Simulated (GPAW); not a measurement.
Input and output of a self-consistent single point for the (110) slab of ZnAu (cut from a parent of space group no. 221; 6 atoms in the cell) (GPAW).

Level of theory: PBE, GPAW PAW datasets PBE (gpaw-data 1.0.1) (plane waves; GPAW 25.7.0).

```yaml
crystal:
  lattice:
    - [3.21967, 0.00000, 0.00000]
    - [0.00000, 4.55330, 0.00000]
    - [0.00000, 0.00000, 20.45480]
  atoms:
    - { symbol: Zn, position: [0.50000, 0.25000, 0.39111] }
    - { symbol: Zn, position: [0.50000, 0.75000, 0.50000] }
    - { symbol: Zn, position: [0.50000, 0.25000, 0.60889] }
    - { symbol: Au, position: [0.00000, 0.75000, 0.39111] }
    - { symbol: Au, position: [0.00000, 0.25000, 0.50000] }
    - { symbol: Au, position: [0.00000, 0.75000, 0.60889] }
```

Reference input (self-consistent single point, DFT PBE, plane waves, GPAW PAW datasets PBE (gpaw-data 1.0.1)): mode = pw; ecut = 850 eV; xc = PBE; kpts = 12 9 1; mesh shift (steps) = 0 0 0; occupations.name = marzari-vanderbilt; occupations.width = 0.1 eV; nbands = -10; convergence.density = 1e-05 e/electron; convergence.energy = 1e-05 eV/electron; symmetry.symmorphic = false; symmetry.tolerance = 0.0005. This run's input differs from it in these lines:

```diff
@@ -16,3 +16,3 @@
 
-calc = GPAW(mode={'name': 'pw', 'ecut': 850},
+calc = GPAW(mode={'name': 'pw', 'ecut': 510},
             xc='PBE',
```

Output (repeated stretches shortened):

```
     iter     time        total  log10-change:
                         energy   eigst   dens
iter:   1 --:--:--   -13.815075
iter:   2 --:--:--   -13.829977   -0.53  -1.37
iter:   3 --:--:--   -13.101863   -1.42  -1.39
iter:   4 --:--:--   -13.262523   -1.47  -1.60
iter:   5 --:--:--   -13.484863   -1.75  -1.80
   [... 4 lines left out ...]
iter:  10 --:--:--   -12.964154   -3.73  -2.93
iter:  11 --:--:--   -12.963531   -4.73  -3.15
iter:  12 --:--:--   -12.962359   -4.29  -3.22
iter:  13 --:--:--   -12.962258   -4.97  -3.53
iter:  14 --:--:--   -12.962181c  -4.70  -3.57
iter:  15 --:--:--   -12.962218c  -5.41  -3.77
iter:  16 --:--:--   -12.962265c  -5.83  -3.77
iter:  17 --:--:--   -12.962187c  -5.53  -3.72
iter:  18 --:--:--   -12.962177c  -5.17  -3.81
iter:  19 --:--:--   -12.962161c  -6.34  -4.05
iter:  20 --:--:--   -12.962159c  -6.77  -4.43
iter:  21 --:--:--   -12.962160c  -7.05  -4.54
iter:  22 --:--:--   -12.962159c  -7.71c -4.77
iter:  23 --:--:--   -12.962159c  -7.96c -4.89
iter:  24 --:--:--   -12.962159c  -7.60c -4.91
iter:  25 --:--:--   -12.962159c  -7.72c -4.97
iter:  26 --:--:--   -12.962159c  -8.76c -5.06c
Converged after 26 iterations.

Dipole moment: (-0.000000, 0.254598, -0.000000) |e|*Ang

Energy contributions relative to reference atoms: (reference = -1696378.793287)

Kinetic:        -41.455213
Potential:      +37.515132
External:        +0.000000
XC:              -9.426860
Entropy (-ST):   +0.001875
Local:           +0.402908
SIC:             +0.000000
--------------------------
Free energy:    -12.962159
Extrapolated:   -12.962159

Showing only first 2 kpts
 Kpt  Band  Eigenvalues  Occupancy
  0    32     -2.79619    2.00000
  0    33     -1.01516    2.00000
  0    34     -0.74996    2.00684
  0    35      1.27456    0.00000

  1    32     -2.68554    2.00000
  1    33     -1.80761    2.00000
  1    34     -0.56921    2.05063
  1    35      0.04792    0.00000

Fermi level: -0.46970

No gap
   [... lines left out ...]
  0 Zn    0.00000    0.00000   -0.16475
  1 Zn    0.00000    0.00000    0.00000
  2 Zn    0.00000    0.00000    0.16475
  3 Au    0.00000    0.00000   -0.01076
  4 Au    0.00000   -0.00000    0.00000
  5 Au    0.00000    0.00000    0.01076

Stress tensor:
     0.016073     0.000000     0.000000
     0.000000     0.017554     0.000000
     0.000000     0.000000    -0.001863
Stress (GPa, Voigt): [ 2.5752  2.8125 -0.2985  0.      0.      0.    ]
```

The run converged in 26 iterations. GPAW prints stress with tension positive. Against the reference run the free energy goes up by 12.7 meV/atom and the largest force stays at 0.165 eV/Å.

The starting cell comes from a database of computed structures (which also holds hypothetical and non-ambient phases and stackings), without a prior relaxation at this level. The slab is cut from that crystal, and its faces are unrelaxed. Its lattice was rescaled in the plane by a random factor within 2.5 % of one.

Cost on one core of a shared machine: roughly 10 min.
